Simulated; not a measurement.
Response to strain in TaN

Take TaN in the rock salt structure (space group Fm-3m, No. 225; a = 4.417 Å) as the base. Axes: x, y, z lie along the cube axes.

Strains are applied to the cell and any free atomic positions relax; under stress the whole cell relaxes.

All numbers come from Kohn–Sham DFT with the PBE functional, run with PAW and 420 eV plane waves, no spin-orbit coupling.

Notes on the quantities. energy relative to the base: free energy F.

| variant | shortest interatomic distance | energy relative to the base | space group |
|---|---|---|---|
| base | 2.209 Å | 0 meV/atom | Fm-3m (No. 225) |
| isotropic strain −1.91 % | 2.166 Å | … | Fm-3m (No. 225) |
| uniaxial strain ε_zz = +1.85 % | 2.209 Å | +7.5 meV/atom | I4/mmm (No. 139) |
| uniaxial stress, 3 GPa tension along z | 2.207 Å | … | I4/mmm (No. 139) |

### Question
Some entries are withheld; estimate them.

### Answer

- isotropic strain −1.91 %, energy relative to the base: +39 meV/atom
- uniaxial stress, 3 GPa tension along z, energy relative to the base: +0.5 meV/atom

Without a gap, meshes like the base's 18×18×18 leave anisotropic stresses uncertain by several tenths of a GPa, and small strain energies with them. Stability under load was not tested beyond the relaxation. The final runs are not spin-polarised. This is not the structure that TaN has at room temperature and ambient pressure.
